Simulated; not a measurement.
Consider Y in the hcp (Mg type) structure (space group P6_3/mmc, No. 194; a = 3.5994 Å, c = 5.5871 Å).

Level of theory: PBEsol, PAW, cutoff 420 eV, without spin-orbit coupling.

For the base:

The c/a ratio is 1.552 and the lattice parameter a is 3.599 Å.

One thing is altered: full substitution Y → Sc, then cell and atoms are relaxed.

Tabulated Pauling electronegativity and covalent radius: Y 1.22, 1.90 Å; Sc 1.36, 1.70 Å.

Q: Estimate the effect on the c/a ratio.

A: The c/a ratio is still 1.552.

Q: Predict the new lattice parameter a.

A: The lattice parameter a drops by 0.322 Å (3.599 Å → 3.277 Å).

Whether these cells are dynamically stable was not tested. All final runs are without spin polarisation.
